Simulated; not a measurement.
**CdTe: response to strain**

Consider CdTe in the rock salt structure (space group Fm-3m, No. 225; a = 6.024 Å; a model cell; relaxed with 0.1 eV smearing). Axes: x, y, z lie along the cube axes.

Strains are applied to the cell and any free atomic positions relax; under biaxial strain the out-of-plane vector relaxes too; under stress the whole cell relaxes.

Method: PBE-D3(BJ)/PAW, no spin-orbit coupling.

Notes on the quantities. pressure: mean of the normal stresses, compression positive; energy relative to the base: free energy F.

| variant | pressure | energy relative to the base | space group | volume per atom |
|---|---|---|---|---|
| base | 0.0 GPa | 0 meV/atom | Fm-3m (No. 225) | 27.32 Å³ |
| biaxial strain −4.89 %, plane normal [001], relaxed out of plane | 5.2 GPa | +57 meV/atom | I4/mmm (No. 139) | 25.57 Å³ |
| biaxial strain +4.42 %, plane normal [001], relaxed out of plane | -2.6 GPa | +32 meV/atom | I4/mmm (No. 139) | 29.14 Å³ |
| biaxial strain −0.93 %, plane normal [111], relaxed out of plane | 0.4 GPa | +1.1 meV/atom | R-3m (No. 166) | 27.10 Å³ |
| isotropic strain +0.82 % | -1.3 GPa | +2.7 meV/atom | Fm-3m (No. 225) | 28.00 Å³ |
| isotropic strain +2.67 % | -3.5 GPa | +27 meV/atom | Fm-3m (No. 225) | 29.57 Å³ |
| isotropic strain +3.04 % | -3.9 GPa | +34 meV/atom | Fm-3m (No. 225) | 29.89 Å³ |
| isotropic strain +4.18 % | -4.9 GPa | +62 meV/atom | Fm-3m (No. 225) | 30.89 Å³ |
| uniaxial strain ε_zz = +1.30 % | -0.7 GPa | +1.4 meV/atom | I4/mmm (No. 139) | 27.68 Å³ |
| uniaxial stress, 0.5 GPa tension along x | – | +0.2 meV/atom | I4/mmm (No. 139) | ___ |

Q: Some entries are withheld; estimate them.

A: 
- uniaxial stress, 0.5 GPa tension along x, volume per atom: 27.41 Å³

Stability under load was not tested beyond the relaxation. The base started in Pnma and relaxed to Fm-3m at this level. All final runs are without spin polarisation. This is not the structure that CdTe has at room temperature and ambient pressure.
